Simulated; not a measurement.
La on the 1x1 (111) surface of fcc Al, one in a 3x3 cell, started at the site 'top Al'

The numbers are results of PBE (plane waves to 420 eV, PAW), not measurements.

Set-up: 37 atoms, 7.0 Å thick at the start under the adsorbate (thin: gaps and levels are the slab's own); mesh 4x4x1; 0.1 eV smearing; dipole correction on; 18 atoms held, the rest relaxed; held to the start's symmetry, so lower structures may exist; no spin, no spin-orbit, no U, no dispersion correction. At the end it is bonded to 7 Al. In PBE it is, or lies within 0.03 eV of, the lowest of the starts that converged.

adsorption energy against an atom of fcc La: 0.98 kcal/mol
work function of the top face: 2.45 eV
change of the work function: -1.58 eV
change of the step from the bottom to the top vacuum level, against the clean slab: -1.60 eV
energy released by relaxation: 2.04 eV
height of the binding atom over the mean of the host atoms within 0.3 Å of the top one: 3.734 bohr
nearest host atoms of the binding atom: Al at 2.74 Å, Al at 3.41 Å, Al at 3.41 Å
largest move of a host atom: 0.58 Å
cost: around 6 core-minutes (rough)

A negative adsorption energy means that the adsorbate is more stable on the surface than in its reference.
